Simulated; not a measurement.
## Mg2Ge: response to strain

The parent structure is Mg$_{2}$Ge in the anti-fluorite structure (space group Fm-3m, No. 225; a = 6.2865 Å). Axes: x, y, z lie along the cube axes.

Strains are applied to the cell and any free atomic positions relax.

Computed with Kohn–Sham DFT with the LDA functional, run with PAW and 420 eV plane waves, spin-orbit coupling left out.

Notes on the quantities. energy relative to the base: free energy F; pressure: mean of the normal stresses, compression positive.

```tsv
variant	energy relative to the base	band gap	pressure	shortest interatomic distance
base	0 meV/atom	0.10 eV	0.0 GPa	2.722 Å
tensor shear ε_xy = +2.00 %	+4.8 meV/atom	zero	0.1 GPa	2.693 Å
tensor shear ε_xy = +0.57 %	+0.4 meV/atom	0.06 eV	0.01 GPa	2.714 Å
tensor shear ε_xy = +0.86 %	+0.9 meV/atom	zero	0.0 GPa	2.709 Å
tensor shear ε_xy = +1.43 %	[?]	zero	0.0 GPa	[?]
tensor shear ε_xy = +1.14 %	+1.6 meV/atom	zero	0.0 GPa	2.705 Å
tensor shear ε_xy = +1.71 %	+3.5 meV/atom	zero	0.1 GPa	2.697 Å
```

Task: What belongs in the blanks?

Result: 
- tensor shear ε_xy = +1.43 %, energy relative to the base: +2.4 meV/atom
- tensor shear ε_xy = +1.43 %, shortest interatomic distance: 2.701 Å

Whether these cells are dynamically stable was not tested. All final runs are without spin polarisation. Gaps under 0.05 eV, about the width of the smearing, are given as zero. The zero or small gap of Mg2Ge can change with the level of theory.
